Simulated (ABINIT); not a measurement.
ABINIT run on InF3 (R-3c, 8 atoms in the cell): self-consistent single point.

Method: PBEsol, PAW (JTH v2.0 PBE PAW, files made for PBE) (plane waves; ABINIT).

```
CELL_PARAMETERS angstrom
      2.60214     1.50235     4.90751
     -2.60214     1.50235     4.90751
      0.00000    -3.00469     4.90751
ATOMIC_POSITIONS crystal
  In 0.50000 0.50000 0.50000
  In 0.00000 0.00000 0.00000
  F  0.39571 0.75000 0.10429
  F  0.60429 0.25000 0.89571
  F  0.10429 0.39571 0.75000
  F  0.89571 0.60429 0.25000
  F  0.75000 0.10429 0.39571
  F  0.25000 0.89571 0.60429
```

Reference input (self-consistent single point, DFT, LDA (PW92), plane waves, PAW (JTH v2.0 LDA PAW)): pseudos = [In.LDA_PW-JTH.xml, F.LDA_PW-JTH.xml]; ecut = 653 eV; pawecutdg = 1306 eV; pawxcdev = 0; ixc = 7; occopt = 3; tsmear = 0.05 eV; ngkpt = 5 5 5; nshiftk = 1; shiftk = 0 0 0; potentials = JTH v2.0 LDA PAW; nband = 43. This run's input differs from it in these lines:

```diff
@@ -1,4 +1,4 @@
-# InF3, JTH v2.0 LDA PAW
+# InF3, JTH v2.0 PBE PAW
 pp_dirpath "./"
-pseudos "In.LDA_PW-JTH.xml, F.LDA_PW-JTH.xml"
+pseudos "In.GGA_PBE-JTH.xml, F.GGA_PBE-JTH.xml"
 acell 10.8740234299 10.8740234299 10.8740234299
@@ -24,3 +24,3 @@
 pawxcdev 0
-ixc 7
+ixc -116133
 occopt 3
```

Its files differ too (potentials: JTH v2.0 LDA PAW → JTH v2.0 PBE PAW).

Output (repeated stretches shortened):

```
--- !BeginCycle
solver: {iscf: 17, nstep: 80, nline: 4, wfoptalg: 10, }
tolerances: {tolvrs: 1.00E-12, }
...

     iter   Etot(hartree)      deltaE(h)  residm     nres2
 ETOT  1  -262.13377784631    -2.621E+02 1.620E-01 6.633E+01
 ETOT  2  -262.22094371524    -8.717E-02 1.291E-02 2.991E+01
 ETOT  3  -262.20609214031     1.485E-02 3.533E-03 2.959E+00
 ETOT  4  -262.20508225299     1.010E-03 3.440E-03 9.900E-02
 ETOT  5  -262.20507353049     8.722E-06 1.127E-03 7.717E-03
   [... 6 lines left out ...]
 ETOT 12  -262.20508626554    -2.547E-11 8.021E-05 5.615E-10
 ETOT 13  -262.20508626554    -2.387E-12 9.568E-05 2.665E-11
 ETOT 14  -262.20508626554    -2.160E-12 4.279E-05 3.163E-12
 ETOT 15  -262.20508626554     1.137E-12 1.194E-04 7.984E-13
 At SCF step   15       nres2   =  7.98E-13 < tolvrs=  1.00E-12 =>converged.

 Cartesian components of stress tensor (hartree/bohr^3)
  sigma(1 1)=  1.16648391E-05  sigma(3 2)= -3.77418582E-13
  sigma(2 2)=  1.16648395E-05  sigma(3 1)=  0.00000000E+00
  sigma(3 3)=  2.01055756E-05  sigma(2 1)=  0.00000000E+00

 ----iterations are completed or convergence reached----

 reduced coordinates (array xred) for    8 atoms
       0.500000000000      0.500000000000      0.500000000000
       0.000000000000      0.000000000000      0.000000000000
       0.395710000000      0.750000000000      0.104290000000
       0.604290000000      0.250000000000      0.895710000000
       0.104290000000      0.395710000000      0.750000000000
       0.895710000000      0.604290000000      0.250000000000
   [... lines left out ...]
 Fermi (or HOMO) energy (eV) =   1.19425   Average Vxc (eV)=  -9.47925
   [... lines left out ...]
'-kT*entropy'       :  3.74555702176346E-17
total_energy        : -2.62205086027076E+02
total_energy_eV     : -7.13496324592710E+03
...

-Cartesian components of stress tensor (GPa)         [Pressure= -4.2597E-01 GPa]
- sigma(1 1)=  3.43191357E-01  sigma(3 2)= -1.11040362E-08
- sigma(2 2)=  3.43191370E-01  sigma(3 1)=  0.00000000E+00
- sigma(3 3)=  5.91526357E-01  sigma(2 1)=  0.00000000E+00

 Calculation completed.
```

The run converged in 15 iterations. Against the reference run the pressure goes from -4.89 to -0.43 GPa, the largest force goes from 0.225 to 0.064 eV/Å and the gap on the mesh goes from 3.998 to 4.150 eV.

The starting cell comes from a database of computed structures (which also holds hypothetical and non-ambient phases and stackings), without a prior relaxation at this level. The potentials were made for another functional than the one used.

Cost on one core of a shared machine: roughly 4 min.
